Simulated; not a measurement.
We consider LiGaO₂ (R-3m, No. 166, 4 atoms in the cell; start mp-8002; a measured phase of this formula has another space group), described by LDA (PAW).

Settings: plane-wave cutoff 500 eV, 16×16×16 k mesh, gaussian smearing 0.02 eV, scalar-relativistic PAW data made under PBE.

Cell (relaxed at this level):

```yaml
crystal:
  lattice:
    - [1.44030, 0.83156, 4.72459]
    - [-1.44030, 0.83156, 4.72459]
    - [0.00000, -1.66312, 4.72459]
  atoms:
    - { symbol: Li, position: [0.00000, 0.00000, 0.00000] }
    - { symbol: Ga, position: [0.50000, 0.50000, 0.50000] }
    - { symbol: O, position: [0.75752, 0.75752, 0.75752] }
    - { symbol: O, position: [0.24248, 0.24248, 0.24248] }
```

Predict the band gap.


band gap: 4.35 eV (on the SCF k mesh)

Note: the relaxation could not lower the start's symmetry, so the cell can be a saddle point above a distorted one.

Spin–orbit coupling is not included.

It cost around 90 core-seconds (rough) of CPU time.

A start named mp-… is a Materials Project structure, which need not be a measured phase.

The program is a code for electronic structure.
